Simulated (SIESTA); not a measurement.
## Worked example: self-consistent single point of BN (F-43m, 2 atoms in the cell) in SIESTA

Method: SIESTA with GGA PBE, numerical atomic orbitals DZP, PseudoDojo PBE standard norm-conserving potentials (rewritten from UPF to PSML).

Input as run:

```
# files in the folder: B.psml N.psml (PseudoDojo PBE standard)
SystemName  BN
SystemLabel bn

NumberOfAtoms                2
NumberOfSpecies              2
%block ChemicalSpeciesLabel
  1 5 B
  2 7 N
%endblock ChemicalSpeciesLabel
LatticeConstant              1.0 Ang
%block LatticeVectors
     0.000000000    1.807500000    1.807500000
     1.807500000    0.000000000    1.807500000
     1.807500000    1.807500000    0.000000000
%endblock LatticeVectors
AtomicCoordinatesFormat      Ang
%block AtomicCoordinatesAndAtomicSpecies
     0.000000000    0.000000000    0.000000000  1
     0.903750000    0.903750000    0.903750000  2
%endblock AtomicCoordinatesAndAtomicSpecies

XC.functional                GGA
XC.authors                   PBE
PAO.BasisSize                DZP
PAO.EnergyShift              0.005 Ry
MeshCutoff                   300 Ry
%block kgrid.MonkhorstPack
   11   0   0  0.0
    0  11   0  0.0
    0   0  11  0.0
%endblock kgrid.MonkhorstPack
OccupationFunction           FD
ElectronicTemperature        0.01 eV

MaxSCFIterations             150
SCF.Mixer.Method             Pulay
SCF.Mixer.Weight             0.25
SCF.Mixer.History            8
SCF.DM.Tolerance             1.0E-05
Diag.ParallelOverK           true
WriteForces                  true
```

Output, abridged:

```
reinit: Reading from file input.fdf

reinit: System Name: BN
reinit: System Label: bn

coor:   Atomic-coordinates input format  =     Cartesian coordinates
coor:                                          (in Angstroms)

siesta: Atomic coordinates (Bohr) and species
siesta:      0.00000   0.00000   0.00000  1        1
siesta:      1.70784   1.70784   1.70784  2        2

siesta: System type = bulk

initatomlists: Number of atoms, orbitals, and projectors:      2    26    16

siesta: ******************** Simulation parameters ****************************
redata: Spin configuration                          = none
redata: Time-Reversal Symmetry                      = T
redata: Number of Atomic Species                    =        2
redata: Mesh Cutoff                                 =   300.0000 Ry
redata: Net charge of the system                    =     0.0000 |e|
redata: Min. number of SCF Iter                     =        0
redata: Max. number of SCF Iter                     =      150
redata: SCF convergence failure will abort job
redata: SCF mix quantity                            = Hamiltonian
redata: Mix DM or H after convergence               =   F
redata: Recompute H after scf cycle                 =   F
redata: Mix DM in first SCF step                    =   T
redata: No kicks to SCF
redata: DM Mixing Weight for Kicks                  =     0.5000
redata: Require Harris convergence for SCF          =   F
redata: Harris energy tolerance for SCF             =     0.000100 eV
redata: Require DM convergence for SCF              =   T
redata: DM tolerance for SCF                        =     0.000010
redata: Require EDM convergence for SCF             =   F
redata: EDM tolerance for SCF                       =     0.001000 eV
redata: Require H convergence for SCF               =   T
redata: Hamiltonian tolerance for SCF               =     0.001000 eV
redata: Require (free) Energy convergence for SCF   =   F
redata: (free) Energy tolerance for SCF             =     0.000100 eV
redata: Using DFT-D3 dispersion                     =   F
redata: Using Saved Data (generic)                  =   F
redata: Method of Calculation                       = Diagonalization
redata: Electronic Temperature                      =   116.0452 K
redata: Number of TDED substeps                     =        3
redata: Dynamics option                             = Single-point calculation
redata: Save all siesta data in one NC              =   F
redata: ***********************************************************************

%block SCF.Mixers
  Pulay
%endblock SCF.Mixers

%block SCF.Mixer.Pulay
  # Mixing method
  method pulay
  variant stable

  # Mixing options
  weight 0.2500
  weight.linear 0.2500
  history 8
%endblock SCF.Mixer.Pulay

DM_history_depth set to one: no extrapolation allowed by default for geometry relaxation
Size of DM history Fstack: 1
Total number of electrons:     8.000000
Total ionic charge:     8.000000

* ProcessorY, Blocksize:    1  27

* Orbital distribution balance (max,min):    26    26

 Kpoints in:          726 . Kpoints trimmed:          666

siesta: k-grid: Number of k-points = 666
siesta: k-points from Monkhorst-Pack grid
siesta: k-cutoff (effective) =    14.059 Ang
siesta: k-point supercell and displacements
siesta: k-grid:    11     0     0      0.000
siesta: k-grid:     0    11     0      0.000
siesta: k-grid:     0     0    11      0.000

diag: Algorithm                                     = D&C
diag: Parallel over k                               =   F
diag: Use parallel 2D distribution                  =   F
diag: Parallel block-size                           = 27
diag: Parallel distribution                         =     1 x     1
diag: Used triangular part                          = Lower
diag: Absolute tolerance                            =  0.100E-15
diag: Orthogonalization factor                      =  0.100E-05
diag: Memory factor                                 =  1.0000

superc: Internal auxiliary supercell:     7 x     7 x     7  =     343
superc: Number of atoms, orbitals, and projectors:    686   8918   5488

                        Single-point calculation

superc: Internal auxiliary supercell:     7 x     7 x     7  =     343
superc: Number of atoms, orbitals, and projectors:    686   8918   5488

outcell: Unit cell vectors (Ang):
        0.000000    1.807500    1.807500
        1.807500    0.000000    1.807500
        1.807500    1.807500    0.000000

outcell: Cell vector modules (Ang)   :    2.556191    2.556191    2.556191
outcell: Cell angles (23,13,12) (deg):     60.0000     60.0000     60.0000
outcell: Cell volume (Ang**3)        :     11.8104
new_DM -- step:     1
Initializing Density Matrix...

Attempting to read DM from file... Failed...
DM filled with atomic data:

InitMesh: MESH = 24 x 24 x 24 = 13824
InitMesh: Mesh cutoff (required, used) =   300.000   365.451 Ry

stepf: Fermi-Dirac step function

        iscf     Eharris(eV)        E_KS(eV)     FreeEng(eV)     dDmax    Ef(eV) dHmax(eV)
   scf:    1     -356.465875     -363.882880     -363.882880  1.659894 -4.654426  4.005339
   scf:    2     -364.726851     -364.364331     -364.364331  0.149921 -4.230554  1.836251
   scf:    3     -364.490919     -364.460841     -364.460841  0.132189 -3.824781  0.288660
   scf:    4     -364.469617     -364.466101     -364.466101  0.067439 -3.642762  0.018104
   scf:    5     -364.466143     -364.466125     -364.466125  0.003916 -3.653829  0.002100
   scf:    6     -364.466127     -364.466126     -364.466126  0.000966 -3.654251  0.000338
   scf:    7     -364.466126     -364.466126     -364.466126  0.000023 -3.654379  0.000261
   scf:    8     -364.466126     -364.466126     -364.466126  0.000026 -3.654357  0.000003
mix: Pulay -- inversion failed, > SVD [rank/size] 4 / 7
   scf:    9     -364.466126     -364.466126     -364.466126  0.000001 -3.654359  0.000001

SCF Convergence by DM+H criterion
max |DM_out - DM_in|         :     0.0000007035
max |H_out - H_in|      (eV) :     0.0000007839
SCF cycle converged after 9 iterations

Using DM_out to compute the final energy and forces

siesta: E_KS(eV) =             -364.4661

siesta: E_KS - E_eggbox =      -364.4661

siesta: Atomic forces (eV/Ang):
     1   -0.000077   -0.000077   -0.000077
     2    0.000078    0.000078    0.000078
   Tot    0.000000    0.000000    0.000000
   Max    0.000078
   Res    0.000077    sqrt( Sum f_i^2 / 3N )
   Max    0.000078    constrained

Stress tensor Voigt[x,y,z,yz,xz,xy] (kbar):      -45.84      -45.84      -45.84       -0.02       -0.02       -0.02
(Free)E + p*V (eV/cell)     -364.1282
Target enthalpy (eV/cell)     -364.4661

siesta: Program's energy decomposition (eV):
siesta: Ebs     =      -122.942901
siesta: Eions   =       607.493924
siesta: Ena     =       142.990543
siesta: Ekin    =       254.307481
siesta: Enl     =       -27.132947
siesta: Eso     =         0.000000
siesta: Edftu   =         0.000000
siesta: DEna    =        -8.967700
siesta: DUscf   =         0.763083
siesta: DUext   =         0.000000
siesta: Ex      =      -108.640848
siesta: Ec      =       -10.291814
siesta: Exc     =      -118.932662
siesta: Eharris =      -364.466126
siesta: Etot    =      -364.466126
siesta: FreeEng =      -364.466126

siesta: Stress tensor (static) (eV/Ang**3):
siesta:    -0.028611   -0.000014   -0.000014
siesta:    -0.000014   -0.028611   -0.000014
siesta:    -0.000014   -0.000014   -0.028611

siesta: Cell volume =         11.810408 Ang**3

siesta: Pressure (static):
siesta:                Solid            Molecule  Units
siesta:           0.00031161          0.00031155  Ry/Bohr**3
siesta:           0.02861073          0.02860481  eV/Ang**3
siesta:          45.83944594         45.82995039  kBar
```

The run converged in 9 iterations.

The starting cell has typed, rounded lattice constants, without a prior relaxation at this level. Values carry the incompleteness of an atom-centred basis. With a pressure of about 5 GPa the cell is away from its equilibrium volume at this level.

Cost on one core of a shared machine: roughly 50 s.
